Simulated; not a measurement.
The (21-33) surface of hcp Ti in its 1x1 cell, outermost plane spacing 0.14 Å in the ideal cut

These are PBE (plane waves to 420 eV, PAW) values and carry that method's errors.

Slab: 26 atoms, 9.9 Å thick at the start (thin: gaps and levels are the slab's own); k 7x5x1, smearing 0.1 eV, dipole-corrected; all atoms relaxed; held to the start's symmetry, so lower structures may exist; no spin, no spin-orbit, no U.

```yaml
surface energy (mean of both faces): 2.05 J/m^2
surface_energy_before_relaxation: 2.15 J/m²
work_function_of_the_top_face: 3.75 eV
energy_released_by_relaxation: 0.54 eV
cost: about 26 core-minutes (a rough figure)
```
